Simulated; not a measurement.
CaMnO3, magnetic orders

The reference is CaMnO$_{3}$ in the cubic perovskite structure (space group Pm-3m, No. 221; a = 3.719 Å; ferromagnetic; a cell from a computed database, its experimental status unchecked).

Each order is relaxed in cell and atoms; arrows give the starting signs on the magnetic atoms.

Computed with PBEsol/PAW, scalar-relativistic without spin-orbit coupling.

Notes on the quantities. energy relative to the base: σ→0; to 0.01 eV only: unlike meshes or grids.

| change | largest site moment | energy relative to the base | volume per atom |
|---|---|---|---|
| base | 2.28 μB | 0.00 eV/atom | 10.28 Å³ |
| ↑↓ start, q = (1/2, 1/2, 1/2), 10 atoms | 2.15 μB | -0.04 eV/atom | 10.16 Å³ |
| non-magnetic | – | +0.13 eV/atom | 9.96 Å³ |
| ↑↓ start, q = (0, 0, 1/2), 10 atoms | … | -0.02 eV/atom | … |
| ↑↓ start, q = (0, 1/2, 1/2), 10 atoms | 2.15 μB | … | … |

Q: What belongs in the blanks?

A: 
- ↑↓ start, q = (0, 0, 1/2), 10 atoms, largest site moment: 2.18 μB
- ↑↓ start, q = (0, 0, 1/2), 10 atoms, volume per atom: 10.22 Å³
- ↑↓ start, q = (0, 1/2, 1/2), 10 atoms, energy relative to the base: -0.03 eV/atom
- ↑↓ start, q = (0, 1/2, 1/2), 10 atoms, volume per atom: 10.18 Å³

The magnetic state is the one reached from the starting moments; the real material's order can differ, and small cells can't hold many antiferromagnetic ones. Whether these cells are dynamically stable was not tested. No Hubbard U is applied, and correlation can decide whether such a compound is a metal. Spin-polarised in the final run: ↑↓ start, q = (1/2, 1/2, 1/2), 10 atoms, base, ↑↓ start, q = (0, 0, 1/2), 10 atoms and ↑↓ start, q = (0, 1/2, 1/2), 10 atoms; the other runs are not. Many cubic perovskites are stable only at high temperature; tilts and polar distortions were not tested.
